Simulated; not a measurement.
Start from CaS in the rock salt structure (space group Fm-3m, No. 225; a = 5.7120 Å). Axes: x, y, z lie along the cube axes.

Calculations: PBE (PAW; 420 eV plane waves; no SOC).

For the base:

- Electron mass = 1.4 mₑ along k, 0.31 mₑ across (at X)
- Band gap = 2.38 eV

Modification: tensile biaxial strain of 1.67 % in the plane normal to [111], as in epitaxy on a mismatched substrate; the out-of-plane cell vector and the atoms relax.

**Question.** What happens to the hole mass, ratio −ε⊥/ε∥, electron mass, in-plane stress and band gap?

**Answer.** The hole mass amounts to 0.28 mₑ out of plane, 0.85 mₑ in plane (at Γ); the ratio −ε⊥/ε∥ comes out as 0.69; the electron mass goes from 1.4 mₑ along k, 0.31 mₑ across (at X) to 1.4 mₑ along k, 0.32 mₑ across (at X); the mean in-plane stress (compression positive) comes out as -1.8 GPa; the band gap shrinks by 0.05 eV (2.38 eV → 2.33 eV).

Masses are band curvatures over ±0.01 Å⁻¹ around the edge. Along k means along the line from Γ to the band edge. Gaps are Kohn–Sham eigenvalue differences; semilocal functionals usually give less than the measured gap. Whether these cells are dynamically stable was not tested.
